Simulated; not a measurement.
A geometry from early in the relaxation of P on a Hf site (surface) in a 2x1 cell of the 1x1 (100) surface of monoclinic HfO2 (cut with top plane 2 O).

Host crystal: monoclinic HfO2, with a band gap (PBE, scalar-relativistic without spin-orbit coupling).

```xyz
48
Lattice="10.4240 0.0000 0.0000 0.0000 5.3525 0.0000 0.0000 0.0000 28.5000" Properties=species:S:1:pos:R:3 pbc="T T T"
O      0.9709     4.6212     9.5845
O      6.1829     4.6212     9.5845
O      1.6351     1.9450     9.5845
O      6.8471     1.9450     9.5845
Hf     0.3783     0.8590    10.6277
Hf     5.5969     0.8576    10.6292
Hf     2.2258     3.5344    10.6262
Hf     7.4392     3.5341    10.6282
O      3.8559     4.8199    11.3811
O      9.0608     4.8252    11.3946
O      3.9729     2.1479    11.3765
O      9.1772     2.1457    11.3986
O      1.2651     2.3574    12.0770
O      6.4841     2.3533    12.0820
O      1.3389     5.0294    12.0730
O      6.5557     5.0310    12.0823
Hf     2.8899     0.9389    12.8306
Hf     8.0991     0.9414    12.8620
Hf     4.9388     3.6177    12.8410
Hf    10.1421     3.6236    12.8517
O      3.4853     2.6826    13.8793
O      8.6852     2.6944    13.9084
O      4.3478     0.0143    13.8881
O      9.5560     0.0189    13.9125
O      0.8661     3.6264    14.6107
O      6.0825     3.6050    14.6259
O      1.7309     0.9382    14.5792
O      6.9428     0.9340    14.6368
Hf     0.3131     0.0267    15.6805
Hf     5.4757    -0.0072    15.6700
Hf     2.3140     2.6720    15.6417
Hf     7.5480     2.6881    15.6807
O      3.8648     3.9304    16.3488
O      9.1037     3.9504    16.4576
O      3.8845     1.2336    16.4485
O      9.1704     1.2835    16.4517
O      1.2497     1.5156    17.0908
O      6.4011     1.4941    17.1191
O      1.4280     4.1406    17.0869
O      6.5407     4.1497    17.1481
P      3.1801     0.1758    17.8872
Hf     8.1949     0.0978    17.8843
Hf     4.7322     2.7583    17.7923
Hf    10.0668     2.7788    17.9301
O      3.5148     1.4820    18.7931
O      8.7829     1.6840    18.9322
O      4.0160     4.4972    18.7198
O      9.4109     4.3569    18.9498
```

Slab: 48 atoms, 9.3 Å thick at the start (thin: gaps and levels are the slab's own); k 2x4x1, smearing 0.01 eV, dipole-corrected; one frame; no symmetry held; spin-polarised, no spin-orbit, no U.

Question: Which of the free atoms feel forces over three tenths of the largest in PBE, and what are they? Held atoms (counted from 1): 1, 2, 3, 4.

Answer: 

```
atom  Fx (eV/Å)     Fy     Fz
----  ---------  -----  -----
Hf43       1.08   0.22  -1.35
P41       -0.65   1.12   0.06
O33        0.91  -0.82   0.09
Hf31      -0.93   0.44   0.09
O47        0.45  -0.61   0.64
Hf30       0.16  -0.16  -0.78
O35        0.33  -0.37   0.60
O39       -0.72  -0.22  -0.22
Hf44       0.29   0.01  -0.70
O45       -0.02   0.33   0.61
Hf29       0.45  -0.20   0.40
O38       -0.51   0.17   0.28
O37       -0.46   0.27  -0.21
```
